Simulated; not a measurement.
Starting geometry of a relaxation of a model of amorphous In$_{10}$Ga$_{10}$Zn$_{5}$O$_{35}$, as a machine-learned potential (CHGNet) and a short ab initio anneal left it, thermal displacements included (the thermostat lags, so the frame can be far hotter than the set 300 K). It is a model cell: composition and starting density were chosen by hand, and all elements were melted together.

```
CELL_PARAMETERS angstrom
      9.24546     0.00000     0.00000
      0.00000     9.24546     0.00000
      0.00000     0.00000     9.24546
ATOMIC_POSITIONS crystal
  In 0.26395 0.69657 0.49364
  In 0.91160 0.81094 0.44572
  In 0.17402 0.04777 0.63904
  In 0.84236 0.98264 0.07018
  In 0.97992 0.43157 0.57991
  In 0.80078 0.03818 0.69754
  In 0.62065 0.19243 0.36235
  In 0.66257 0.55030 0.39825
  In 0.03908 0.68091 0.82577
  In 0.94338 0.30541 0.91304
  Ga 0.19319 0.03201 0.97493
  Ga 0.51315 0.90168 0.48585
  Ga 0.30867 0.42877 0.81248
  Ga 0.53370 0.38353 0.04594
  Ga 0.17806 0.47534 0.15318
  Ga 0.66699 0.35879 0.66821
  Ga 0.49251 0.01395 0.11016
  Ga 0.15380 0.80540 0.14877
  Ga 0.96085 0.24681 0.29562
  Ga 0.72392 0.65282 0.82862
  Zn 0.48018 0.15076 0.78075
  Zn 0.39908 0.79583 0.86487
  Zn 0.50815 0.70158 0.16836
  Zn 0.33162 0.32268 0.48119
  Zn 0.83716 0.56925 0.12916
  O  0.55451 0.20748 0.15021
  O  0.72032 0.54977 0.65869
  O  0.72105 0.85378 0.56344
  O  0.53942 0.35151 0.84579
  O  0.80199 0.49756 0.94034
  O  0.04703 0.66230 0.59827
  O  0.23318 0.50344 0.36031
  O  0.63096 0.88030 0.12951
  O  0.34078 0.83102 0.13440
  O  0.76147 0.12224 0.92623
  O  0.08417 0.63922 0.06258
  O  0.33076 0.43231 0.01873
  O  0.31440 0.57514 0.69347
  O  0.97256 0.98943 0.57002
  O  0.82609 0.37959 0.39905
  O  0.84818 0.66483 0.29648
  O  0.37906 0.06189 0.95514
  O  0.61808 0.14398 0.61861
  O  0.85574 0.29192 0.67620
  O  0.11367 0.82487 0.35221
  O  0.55052 0.68407 0.91050
  O  0.28555 0.25408 0.68547
  O  0.10867 0.24003 0.43993
  O  0.05864 0.12862 0.84770
  O  0.85754 0.80994 0.87538
  O  0.82719 0.08708 0.28580
  O  0.35740 0.91102 0.62887
  O  0.45755 0.04600 0.37014
  O  0.02529 0.33523 0.12698
  O  0.60650 0.51618 0.16977
  O  0.48391 0.70770 0.39203
  O  0.06376 0.99053 0.12408
  O  0.09531 0.44157 0.82125
  O  0.19973 0.84122 0.88584
  O  0.53343 0.39441 0.49176
```

Computed with PBE, scalar-relativistic without spin-orbit coupling (plane waves to 420 eV, PAW). Sampling: the zone centre alone; Fermi-Dirac width 0.02 eV; no spin polarisation. The cell may change its volume, not its shape.

Cut-offs for bonds: In-In 3.12 Å, In-Ga 2.90 Å, In-Zn 2.90 Å, In-O 2.68 Å, Ga-Ga 2.68 Å, Ga-Zn 2.68 Å, Ga-O 2.26 Å, Zn-Zn 2.68 Å, Zn-O 2.26 Å, O-O 1.58 Å. Two cations that share two anions don't count as bonded, nor two that share one unless they lie closer than In-In 3.04 Å, In-Ga 2.82 Å, In-Zn 2.82 Å, Ga-Ga 2.61 Å, Ga-Zn 2.61 Å, Zn-Zn 2.61 Å.

Q: What does the relaxation do?

A: The energy falls by 124 meV/atom in 10 steps, and the largest force component goes from 3.38 to 0.021 eV/Å. Self-consistency was reached. The volume changes by +0.5 %, to 794.1 Å³ (the energy change holds a step of up to some meV/atom where a fresh plane-wave basis is taken at the new cell). Stress components of up to 1.5 GPa stay. Mean coordination at one set of cut-offs (metal atoms count anions alone where O, N, F or Cl are present): In 5.40 to 5.40, Ga 4.10 to 4.30, Zn 3.40 to 3.80, O 3.20 to 3.31.

Q: Which 6 atoms move most, and how (Å, apart from the cell's own change and a common shift)?

A: 
```json
[
 {"atom": "Zn22", "dx": "-0.17", "dy": "-0.28", "dz": "-0.82"},
 {"atom": "Zn23", "dx": "0.10", "dy": "0.17", "dz": "-0.65"},
 {"atom": "In8", "dx": "-0.33", "dy": "0.28", "dz": "0.19"},
 {"atom": "O56", "dx": "-0.21", "dy": "0.22", "dz": "0.35"},
 {"atom": "O41", "dx": "-0.37", "dy": "0.13", "dz": "0.21"},
 {"atom": "O30", "dx": "0.32", "dy": "0.29", "dz": "-0.01"}
]
```
